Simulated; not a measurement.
Take LiF in the rock salt structure (space group Fm-3m, No. 225) as the base.

```
LiF
1.0
    0.00000     2.00393     2.00393
    2.00393     0.00000     2.00393
    2.00393     2.00393     0.00000
Li F
1 1
Direct
  0.00000   0.00000   0.00000
  0.50000   0.50000   0.50000
```

Cartesian axes are those of the cell as printed.

Method: PBEsol, no SOC.

Now apply this change: compressive biaxial strain of 1.50 % in the plane normal to [001], as in epitaxy on a mismatched substrate; the out-of-plane cell vector and the atoms relax.

What does the calculation give for the ratio −ε⊥/ε∥, energy relative to the base, in-plane stress and valence-band top at Γ after the change?

The ratio −ε⊥/ε∥ amounts to 0.75; the energy goes up by 1.6 meV/atom; the mean in-plane stress (compression positive) comes out as +2.3 GPa; the valence-band top at Γ (three highest levels, from the VBM) amounts to 0.00, -0.06, -0.06 eV.

The levels and masses belong to the bands next to the band gap. No phonon test of stability was made.
